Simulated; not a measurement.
Starting geometry of a relaxation of a model of amorphous Si$_{24}$O$_{49}$Li$_{2}$, as a machine-learned potential (CHGNet) left it. It is a model cell: composition and starting density were chosen by hand, and all elements were melted together.

```xyz
75
Lattice="10.3585 0.0000 0.0000 0.0000 10.3585 0.0000 0.0000 0.0000 10.3585" Properties=species:S:1:pos:R:3 pbc="T T T"
Si     7.8469     7.5005     4.4392
Si     2.6317     2.7028     5.4978
Si     7.4100     2.8276     3.8108
Si     4.7661     6.6946     4.6170
Si     9.4318     5.1563     3.4304
Si     4.3049     0.3564     6.5965
Si     0.5977    10.2184     9.4184
Si     6.4490     5.0564     9.3774
Si     1.5214     4.9095     7.3887
Si     2.6176     6.5346     1.1785
Si     1.3759     8.3356     0.3314
Si     7.1699     0.0041     5.1628
Si     0.7902     2.9422     9.5878
Si     4.2570     5.9758     7.6361
Si     5.5529     0.0867     9.5781
Si     8.2912     2.9425     9.2550
Si     2.6194     8.9911     4.7038
Si     6.0121     2.6382     0.9460
Si     8.2651     0.3362     8.0096
Si     0.2465     6.9139     5.5125
Si     5.0938     7.4604     9.9030
Si     4.7690     3.8600     3.5013
Si     1.2114     1.1894     3.4954
Si     1.4246     3.9441     1.8766
O      3.1660     9.6436     6.1119
O      4.1796     6.1484     6.0322
O      0.1161     9.4271     0.5415
O      7.1205    10.2440     9.0677
O      3.6420     1.8492     6.4601
O      2.3174     8.1289     1.6766
O      9.0381     7.4355     5.5772
O      5.4770     4.9783     8.0541
O      7.9891    10.0960     6.5374
O      4.7075     0.2210     8.1685
O      5.5842     0.1075     5.5666
O     10.1185     0.8489     2.9182
O      9.7068    10.0436     8.4304
O      1.2732     8.1042     5.0783
O      7.9171     4.4851     8.8898
O      2.2040    10.1872     3.6360
O     10.2207     4.4885     2.1343
O      5.2176     9.0159    10.3265
O      5.1853     1.2407     0.3294
O      3.4992     3.2667     4.2740
O      7.2745     2.5533     2.2016
O      7.6820     1.4030     4.5357
O      4.7141     5.5145     3.4899
O      9.6430     2.8847    10.2135
O      6.0846     3.5133     4.4247
O      0.6429     6.2113     6.9312
O      5.8588     4.1644     0.2201
O      1.3148     6.7001     0.0756
O      8.4778     1.9733     7.9408
O      4.0966     6.5884     0.5238
O      2.0150     4.0390     6.1386
O      0.6464     3.8473     8.2639
O      8.4015     6.4732     3.2246
O      6.5177     6.6281     9.8778
O      3.8318     7.9808     4.1808
O      1.8338     9.1382     9.2981
O      8.6396     3.8851     4.0803
O      6.3555     7.0375     4.8868
O      0.2604     5.7211     4.3876
O      7.6221     9.1289     4.1078
O      4.8290     3.0584     2.0958
O      2.3731     5.2665     2.1692
O      7.2706     2.2252    10.2241
O      1.7054     2.4919     2.5453
O      2.8421     5.3880     8.1939
O      4.4910     7.4157     8.3732
O      1.7363     3.6784     0.2936
O      1.2010     1.3635     9.4171
O      1.3482     1.8081     5.0215
Li     9.4908     9.6715     2.2157
Li     9.1624     2.1758     1.7187
```

All values below come from PBE, scalar-relativistic without spin-orbit coupling (plane waves to 420 eV, PAW). Sampling: the zone centre alone; Fermi-Dirac width 0.02 eV; no spin polarisation. The cell may change its volume and shape.

Cut-offs for bonds: Si-Si 2.60 Å, Si-O 1.94 Å, Si-Li 2.65 Å, O-O 1.58 Å, O-Li 2.33 Å, Li-Li 2.86 Å. Two cations that share two anions don't count as bonded, nor two that share one unless they lie closer than Si-Si 2.38 Å, Si-Li 2.58 Å, Li-Li 2.78 Å.

### Question
What does the relaxation do?

### Answer
The energy falls by 8 meV/atom in 19 steps, and the largest force component goes from 0.32 to 0.015 eV/Å. Self-consistency was reached. The volume changes by +1.3 %, to 1126.2 Å³ (the energy change holds a step of up to some meV/atom where a fresh plane-wave basis is taken at the new cell). Stress components of up to 0.0 GPa stay. Mean coordination at one set of cut-offs (metal atoms count anions alone where O, N, F or Cl are present): Si 4.04 to 4.04, O 2.08 to 2.10, Li 2.50 to 3.00.

### Question
How do the atoms move (Å, apart from the cell's own change and a common shift)?

### Answer

| atom | dx | dy | dz |
|---|---|---|---|
| O67 | 0.21 | -0.08 | 0.27 |
| Li74 | 0.31 | -0.07 | -0.02 |
| Li75 | -0.17 | -0.15 | -0.07 |
| O46 | 0.05 | 0.08 | 0.19 |
| O53 | -0.14 | -0.02 | 0.12 |
| O45 | -0.04 | -0.11 | 0.13 |
| O72 | 0.07 | -0.04 | -0.15 |
| O60 | -0.04 | -0.11 | -0.10 |
| O42 | -0.13 | 0.05 | -0.05 |
| O57 | 0.07 | 0.13 | -0.01 |
| O43 | 0.06 | 0.10 | -0.09 |
| Si16 | 0.01 | -0.06 | 0.13 |
| O64 | -0.07 | 0.07 | 0.10 |
| Si12 | -0.02 | 0.05 | 0.12 |
| O39 | -0.02 | -0.02 | 0.13 |
| O26 | 0.12 | -0.03 | 0.02 |
| O30 | 0.00 | -0.01 | -0.13 |
| O55 | -0.02 | 0.10 | -0.06 |
| O54 | -0.01 | -0.05 | -0.11 |
| O48 | 0.09 | -0.05 | -0.06 |
| O73 | -0.03 | 0.09 | -0.07 |
| O56 | 0.11 | 0.03 | 0.00 |
| Si11 | 0.01 | -0.05 | -0.10 |
| O52 | 0.05 | -0.10 | -0.04 |
| O35 | -0.01 | 0.08 | 0.08 |
| O33 | -0.06 | -0.05 | 0.09 |
| O61 | -0.04 | 0.06 | -0.08 |
| O69 | 0.03 | 0.04 | -0.10 |
| Si10 | 0.04 | -0.06 | -0.08 |
| O27 | 0.06 | 0.03 | -0.08 |
| O29 | -0.07 | 0.07 | -0.03 |
| O32 | -0.01 | -0.06 | 0.09 |
| Si18 | 0.05 | -0.02 | 0.08 |
| Si19 | -0.06 | -0.06 | 0.04 |
| Si2 | -0.04 | 0.06 | -0.07 |
| Si21 | -0.07 | 0.02 | -0.07 |
| O34 | -0.02 | 0.09 | -0.02 |
| O66 | 0.05 | -0.05 | -0.06 |
| Si7 | -0.01 | -0.03 | -0.09 |
| O28 | -0.06 | -0.07 | 0.00 |
| Si15 | -0.04 | 0.05 | -0.05 |
| Si17 | -0.01 | 0.00 | 0.08 |
| O41 | 0.04 | 0.07 | 0.02 |
| O62 | 0.03 | -0.05 | -0.04 |
| O47 | -0.06 | 0.04 | 0.01 |
| Si13 | 0.06 | 0.00 | -0.04 |
| O37 | -0.04 | -0.05 | 0.02 |
| O40 | -0.04 | -0.02 | 0.05 |
| O44 | -0.03 | -0.01 | -0.05 |
| O58 | -0.05 | 0.03 | -0.02 |
| O59 | 0.00 | 0.02 | 0.06 |
| O50 | -0.04 | 0.04 | -0.01 |
| Si8 | -0.03 | -0.02 | 0.05 |
| Si9 | 0.03 | 0.04 | -0.03 |
| O70 | 0.00 | 0.04 | -0.04 |
| O51 | 0.03 | -0.03 | 0.04 |
| Si5 | 0.03 | 0.04 | -0.01 |
| Si3 | -0.01 | 0.02 | 0.05 |
| Si6 | -0.02 | 0.04 | 0.02 |
| Si4 | 0.04 | -0.01 | 0.03 |
| Si23 | -0.05 | 0.02 | 0.01 |
| Si24 | -0.01 | -0.02 | -0.04 |
| O49 | -0.04 | 0.01 | -0.01 |
| O68 | -0.01 | -0.04 | -0.03 |
| Si14 | 0.04 | 0.00 | -0.02 |
| O71 | -0.02 | -0.04 | 0.00 |
| O38 | 0.00 | 0.00 | 0.04 |
| Si1 | -0.01 | 0.03 | 0.02 |
| Si22 | -0.03 | -0.01 | -0.01 |
| O65 | 0.02 | 0.00 | 0.02 |
| O31 | -0.02 | 0.01 | -0.02 |
| O25 | 0.01 | 0.01 | 0.02 |
| O63 | 0.00 | -0.02 | 0.01 |
| Si20 | -0.02 | 0.00 | 0.00 |
| O36 | -0.01 | 0.00 | 0.00 |
